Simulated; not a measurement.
Start of a relaxation of (SrTe)11/(PbTe)9 rock salt (001) superlattice on SrTe:

```yaml
crystal:
  lattice:
    - [4.75176, 0.00000, 0.00000]
    - [0.00000, 4.75176, 0.00000]
    - [0.00000, 0.00000, 65.97600]
  atoms:
    - { symbol: Sr, position: [0.00000, 0.00000, 0.00000] }
    - { symbol: Te, position: [0.50000, 0.50000, 0.00000] }
    - { symbol: Sr, position: [0.50000, 0.50000, 0.05093] }
    - { symbol: Te, position: [0.00000, 0.00000, 0.05093] }
    - { symbol: Sr, position: [0.00000, 0.00000, 0.10186] }
    - { symbol: Te, position: [0.50000, 0.50000, 0.10186] }
    - { symbol: Sr, position: [0.50000, 0.50000, 0.15278] }
    - { symbol: Te, position: [0.00000, 0.00000, 0.15278] }
    - { symbol: Sr, position: [0.00000, 0.00000, 0.20371] }
    - { symbol: Te, position: [0.50000, 0.50000, 0.20371] }
    - { symbol: Sr, position: [0.50000, 0.50000, 0.25464] }
    - { symbol: Te, position: [0.00000, 0.00000, 0.25464] }
    - { symbol: Sr, position: [0.00000, 0.00000, 0.30557] }
    - { symbol: Te, position: [0.50000, 0.50000, 0.30557] }
    - { symbol: Sr, position: [0.50000, 0.50000, 0.35649] }
    - { symbol: Te, position: [0.00000, 0.00000, 0.35649] }
    - { symbol: Sr, position: [0.00000, 0.00000, 0.40742] }
    - { symbol: Te, position: [0.50000, 0.50000, 0.40742] }
    - { symbol: Sr, position: [0.50000, 0.50000, 0.45835] }
    - { symbol: Te, position: [0.00000, 0.00000, 0.45835] }
    - { symbol: Sr, position: [0.00000, 0.00000, 0.50928] }
    - { symbol: Te, position: [0.50000, 0.50000, 0.50928] }
    - { symbol: Pb, position: [0.50000, 0.50000, 0.55917] }
    - { symbol: Te, position: [0.00000, 0.00000, 0.55917] }
    - { symbol: Pb, position: [0.00000, 0.00000, 0.60804] }
    - { symbol: Te, position: [0.50000, 0.50000, 0.60804] }
    - { symbol: Pb, position: [0.50000, 0.50000, 0.65691] }
    - { symbol: Te, position: [0.00000, 0.00000, 0.65691] }
    - { symbol: Pb, position: [0.00000, 0.00000, 0.70577] }
    - { symbol: Te, position: [0.50000, 0.50000, 0.70577] }
    - { symbol: Pb, position: [0.50000, 0.50000, 0.75464] }
    - { symbol: Te, position: [0.00000, 0.00000, 0.75464] }
    - { symbol: Pb, position: [0.00000, 0.00000, 0.80350] }
    - { symbol: Te, position: [0.50000, 0.50000, 0.80350] }
    - { symbol: Pb, position: [0.50000, 0.50000, 0.85237] }
    - { symbol: Te, position: [0.00000, 0.00000, 0.85237] }
    - { symbol: Pb, position: [0.00000, 0.00000, 0.90124] }
    - { symbol: Te, position: [0.50000, 0.50000, 0.90124] }
    - { symbol: Pb, position: [0.50000, 0.50000, 0.95010] }
    - { symbol: Te, position: [0.00000, 0.00000, 0.95010] }
```

Level of theory: PBE (plane waves to 420 eV, PAW). No spin–orbit coupling. Its k-point mesh 7×7×1, Fermi–Dirac width 0.01 eV.

Held fixed: cell quantities a, b, angles; free forces relaxed under 0.02 eV/Å.

Problem. What does it relax into, and how much energy is released?

Solution. The energy falls by 0.061 eV, and the end has space group P4/mmm, which the start had and the run cannot lower.

```yaml
crystal:
  lattice:
    - [4.75176, 0.00000, 0.00000]
    - [0.00000, 4.75176, 0.00000]
    - [0.00000, 0.00000, 66.52333]
  atoms:
    - { symbol: Sr, position: [0.00000, 0.00000, 0.00181] }
    - { symbol: Te, position: [0.50000, 0.50000, 0.00183] }
    - { symbol: Sr, position: [0.50000, 0.50000, 0.05249] }
    - { symbol: Te, position: [0.00000, 0.00000, 0.05245] }
    - { symbol: Sr, position: [0.00000, 0.00000, 0.10296] }
    - { symbol: Te, position: [0.50000, 0.50000, 0.10298] }
    - { symbol: Sr, position: [0.50000, 0.50000, 0.15352] }
    - { symbol: Te, position: [0.00000, 0.00000, 0.15351] }
    - { symbol: Sr, position: [0.00000, 0.00000, 0.20407] }
    - { symbol: Te, position: [0.50000, 0.50000, 0.20407] }
    - { symbol: Sr, position: [0.50000, 0.50000, 0.25464] }
    - { symbol: Te, position: [0.00000, 0.00000, 0.25464] }
    - { symbol: Sr, position: [0.00000, 0.00000, 0.30520] }
    - { symbol: Te, position: [0.50000, 0.50000, 0.30520] }
    - { symbol: Sr, position: [0.50000, 0.50000, 0.35576] }
    - { symbol: Te, position: [0.00000, 0.00000, 0.35576] }
    - { symbol: Sr, position: [0.00000, 0.00000, 0.40631] }
    - { symbol: Te, position: [0.50000, 0.50000, 0.40630] }
    - { symbol: Sr, position: [0.50000, 0.50000, 0.45678] }
    - { symbol: Te, position: [0.00000, 0.00000, 0.45683] }
    - { symbol: Sr, position: [0.00000, 0.00000, 0.50747] }
    - { symbol: Te, position: [0.50000, 0.50000, 0.50745] }
    - { symbol: Pb, position: [0.50000, 0.50000, 0.55741] }
    - { symbol: Te, position: [0.00000, 0.00000, 0.55767] }
    - { symbol: Pb, position: [0.00000, 0.00000, 0.60690] }
    - { symbol: Te, position: [0.50000, 0.50000, 0.60668] }
    - { symbol: Pb, position: [0.50000, 0.50000, 0.65612] }
    - { symbol: Te, position: [0.00000, 0.00000, 0.65616] }
    - { symbol: Pb, position: [0.00000, 0.00000, 0.70539] }
    - { symbol: Te, position: [0.50000, 0.50000, 0.70537] }
    - { symbol: Pb, position: [0.50000, 0.50000, 0.75464] }
    - { symbol: Te, position: [0.00000, 0.00000, 0.75464] }
    - { symbol: Pb, position: [0.00000, 0.00000, 0.80388] }
    - { symbol: Te, position: [0.50000, 0.50000, 0.80391] }
    - { symbol: Pb, position: [0.50000, 0.50000, 0.85315] }
    - { symbol: Te, position: [0.00000, 0.00000, 0.85312] }
    - { symbol: Pb, position: [0.00000, 0.00000, 0.90238] }
    - { symbol: Te, position: [0.50000, 0.50000, 0.90260] }
    - { symbol: Pb, position: [0.50000, 0.50000, 0.95186] }
    - { symbol: Te, position: [0.00000, 0.00000, 0.95161] }
```
